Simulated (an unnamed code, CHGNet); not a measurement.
## Equilibrium volume per atom of LaBr3 (P6₃/m, No. 176): levels of theory against measurement

Reference value: 30.98 Å³/atom (measured, temperature not stated, not corrected to a static lattice, from a published cell, pressure not stated; literature value).

Problem. What do CHGNet 0.3.0, LDA, PBE, PBE-D4, r²SCAN-D4 give, and how far is each from the reference?

Solution. 
```tsv
level (code)	value (Å³/atom)	difference (%)
CHGNet 0.3.0	32.39	+4.6
LDA (unnamed code)	29.05	-6.2
PBE (unnamed code)	32.33	+4.4
PBE-D4 (unnamed code)	30.75	-0.7
r²SCAN-D4 (unnamed code)	31.30	+1.0
```

The reference's temperature isn't stated, so close values are not ranked against it. Off by more than 3.8 %, or 5.2 % on the side where a correction would as a rule narrow the miss (bounds picked here): LDA (-6.2 %), CHGNet 0.3.0 (+4.6 %), PBE (+4.4 %).

The measured value isn't corrected to a static lattice, so vibrations enter the comparison. A static lattice is as a rule a little smaller than the measured one.  Cutoffs and k meshes differ between the levels. The unnamed code's density-functional and Hartree–Fock values are scalar-relativistic unless marked +SOC, with PAW data made under PBE.

Machine-learned potentials (CHGNet 0.3.0) are trained on DFT data: a solid inside that data is no test of them.

Differences are worked out from the printed values.

The unnamed code is a program for electronic structure.
